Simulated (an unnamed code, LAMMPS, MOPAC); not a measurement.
## Stishovite (SiO2): properties by level of theory

Reference values: lattice constant a 4.179 Å (measured, room temperature, not corrected to a static lattice; as tabulated in Hiroi (2015), arXiv:1503.02262); lattice parameter c 2.665 Å (measured, room temperature, no zero-point or thermal correction; as tabulated in Hiroi (2015), arXiv:1503.02262).

```json
[
 {"level (code)": "Vashishta SiO.1994.vashishta (LAMMPS)", "equilibrium lattice constant a (Å)": "4.499", "lattice parameter c (Å)": "3.231"},
 {"level (code)": "AM1 semi-empirical Hartree-Fock (MOPAC)", "equilibrium lattice constant a (Å)": "4.382", "lattice parameter c (Å)": "2.860"},
 {"level (code)": "PBEsol (unnamed code)", "equilibrium lattice constant a (Å)": "4.195", "lattice parameter c (Å)": "2.678"},
 {"level (code)": "r²SCAN (unnamed code)", "equilibrium lattice constant a (Å)": "4.185", "lattice parameter c (Å)": "2.669"}
]
```

Differences from the reference values (errors of the level alone only where the reference is corrected to a static lattice):

```tsv
level	lattice constant a (%)	lattice parameter c (%)
Vashishta SiO.1994.vashishta	+7.66	+21
AM1 semi-empirical Hartree-Fock (MOPAC)	+4.86	+7.32
PBEsol	+0.38	+0.49
r²SCAN	+0.14	+0.15
```

Nearest: lattice constant a, not ranked (reference at room or unstated temperature); lattice parameter c, not ranked (reference at room or unstated temperature). Values with a doubt, or to which a potential was fitted, aren't ranked.

Empirical potentials (Vashishta SiO.1994.vashishta) are fitted to chosen data: where that held the value shown, agreement is built in, and what lay outside the fit can be far off.

Caveats: the cell has another shape than the first-principles one, perhaps another minimum in the same group (Vashishta SiO.1994.vashishta); the cell moved over 20 % in volume from its start (Vashishta SiO.1994.vashishta); the method was fitted mainly to molecules (AM1 semi-empirical Hartree-Fock (MOPAC)); the run uses a supercell at the zone centre in place of a k mesh (AM1 semi-empirical Hartree-Fock (MOPAC)). The unnamed code's density-functional and Hartree–Fock values are scalar-relativistic unless marked +SOC, with PAW data made under PBE.

Differences are worked out from the printed values.

The unnamed code is a program for electronic structure.
